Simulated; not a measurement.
Levels about the gap of amorphous B40C8H12 (60 atoms in a cell of 499 Å³, 1.80 g/cm³; zone centre alone, so wide bands show as single levels with stretches between that a denser mesh fills), at the geometry that PBE relaxed, where it gives -3.8 GPa on a denser mesh. The participation number counts the atoms over which a state spreads; weights are charges in smoothed Voronoi cells. The levels come from a single point, so bond lengths are those of that geometry. Method of the levels: PBE, scalar-relativistic without spin-orbit coupling. Sampling: the zone centre alone; Fermi-Dirac width 0.05 eV; no spin polarisation.

The cell was made by melting and quenching with the CHGNet potential and then relaxed with DFT. The hot cell started wider than the set density and was brought back towards it in steps. It is the lowest in DFT energy of 2 quenches. It is a model cell: composition and starting density were chosen by hand, and all elements were melted together. No dispersion term was used. Its density started from a set value of 1.80 and ended at 1.80 g/cm³. The quench (nominally 730 K/ps over its main leg) was far faster than any real one, so the model tends to hold more defects than a real film. One small periodic cell is one sample of the glass; other quenches scatter about these values. The volume was held where the preparation left it, at a PBE pressure of -3.8 GPa (tension). Stress components on the final sampling reach 6.6 GPa. On a 2×2×2 Γ-centred mesh force components of up to 0.22 eV/Å stay, since the relaxation ran on one k-point at (1/4, 1/4, 1/4).

| E - E(highest filled), eV | filling | participation number | largest on | weight B | weight C | weight H |
|---|---|---|---|---|---|---|
| -1.28 | filled | 35.5 | C, 4 neighbours | 0.68 | 0.26 | 0.06 |
| -1.23 | filled | 28.6 | B, 7 neighbours | 0.81 | 0.13 | 0.06 |
| -1.20 | filled | 38.1 | B, 6 neighbours | 0.75 | 0.19 | 0.06 |
| -0.98 | filled | 33.4 | C, 4 neighbours | 0.71 | 0.20 | 0.09 |
| -0.84 | filled | 36.5 | C, 4 neighbours | 0.71 | 0.23 | 0.06 |
| -0.48 | filled | 20.0 | B, 4 neighbours | 0.84 | 0.11 | 0.05 |
| 0.00 | filled | 26.9 | B, 5 neighbours | 0.79 | 0.17 | 0.04 |
| 0.36 | empty | 30.2 | B, 4 neighbours | 0.85 | 0.07 | 0.08 |
| 0.79 | empty | 29.3 | B, 3 neighbours | 0.81 | 0.11 | 0.08 |
| 1.21 | empty | 30.8 | B, 4 neighbours | 0.81 | 0.10 | 0.09 |
| 1.37 | empty | 29.3 | B, 4 neighbours | 0.85 | 0.06 | 0.09 |
| 1.44 | empty | 29.4 | B, 4 neighbours | 0.83 | 0.09 | 0.07 |
| 1.82 | empty | 36.1 | B, 6 neighbours | 0.80 | 0.12 | 0.08 |
| 2.01 | empty | 29.7 | B, 5 neighbours | 0.79 | 0.10 | 0.11 |

Most localised among these is the filled level at -0.48 eV, on a B atom, which has 4 neighbours (B 1.59 Å, B 1.68 Å, B 1.76 Å, B 1.79 Å).
